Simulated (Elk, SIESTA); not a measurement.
An Elk input for a self-consistent single point of ZrSe2 (P-3m1, 3 atoms in the cell) (DFT, PBE, all-electron FP-LAPW, Elk's shipped species files, default APW+lo basis):

```
tasks
  0

xctype
  20

rmtscf
  0.94

swidth
  0.00183747

maxscl
  100

avec
    7.0731131878   -0.0000001356    0.0000000000
   -3.5365564765    6.1254957723    0.0000000000
    0.0000000000    0.0000000000   11.8775938769

atoms
  2
  'Zr.in'
  1
  0.0000000000  0.0000000000  0.0000000000    0.0 0.0 0.0
  'Se.in'
  2
  0.6666666667  0.3333333333  0.7558800000    0.0 0.0 0.0
  0.3333333333  0.6666666667  0.2441200000    0.0 0.0 0.0

ngridk
  8 8 4
```

Problem. Translate this input to SIESTA.

Solution. This is the input that was run; spellings and numerical settings could be chosen otherwise.

```
# files in the folder: Zr.psml Se.psml (PseudoDojo PBE standard)
SystemName  ZrSe2
SystemLabel siesta

NumberOfAtoms                3
NumberOfSpecies              2
%block ChemicalSpeciesLabel
  1 40 Zr
  2 34 Se
%endblock ChemicalSpeciesLabel
LatticeConstant              1.0 Ang
%block LatticeVectors
     3.742930000    0.000000000    0.000000000
    -1.871465000    3.241473000    0.000000000
     0.000000000    0.000000000    6.285352000
%endblock LatticeVectors
AtomicCoordinatesFormat      Fractional
%block AtomicCoordinatesAndAtomicSpecies
     0.000000000    0.000000000    0.000000000  1
     0.666667000    0.333333000    0.755880000  2
     0.333333000    0.666667000    0.244120000  2
%endblock AtomicCoordinatesAndAtomicSpecies

XC.functional                GGA
XC.authors                   PBE
PAO.BasisSize                DZP
PAO.EnergyShift              0.01 Ry
MeshCutoff                   300 Ry
%block kgrid.MonkhorstPack
    8   0   0  0.0
    0   8   0  0.0
    0   0   4  0.0
%endblock kgrid.MonkhorstPack
OccupationFunction           FD
ElectronicTemperature        0.05 eV

MaxSCFIterations             150
SCF.Mixer.Method             Pulay
SCF.Mixer.Weight             0.25
SCF.Mixer.History            8
SCF.DM.Tolerance             1.0E-05
Diag.ParallelOverK           true
WriteForces                  true
```

Basis settings and potentials, where a program has them, do not carry over. This input uses DFT, GGA PBE, numerical atomic orbitals DZP, PseudoDojo PBE standard norm-conserving potentials (rewritten from UPF to PSML).

The starting cell comes from a database of computed structures (which also holds hypothetical and non-ambient phases and stackings), without a prior relaxation at this level. Its lattice was rescaled by a random factor within 2.5 % of one.
